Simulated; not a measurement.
Take PbTiO$_{3}$ (space group P4mm, No. 99; a = 3.8604 Å, c = 4.2601 Å) as the base. Axes: x, y, z lie along a, b, c of the conventional cell.

All numbers come from PBEsol, PAW, 420 eV (no SOC).

Base values:

```
Item         Value
--------  --------
Pressure  0.00 GPa
```

One thing is altered: uniaxial strain ε_zz = +0.55 %, all other strain components held at zero; the atoms relax in the strained cell.

Task: Estimate the effect on the energy relative to the base.

Result: The energy is nearly the same.

Task: What happens to the pressure?

Result: The pressure (mean of the normal stresses, compression positive) goes from zero to -0.34 GPa.

Whether these cells are dynamically stable was not tested. All final runs are without spin polarisation.
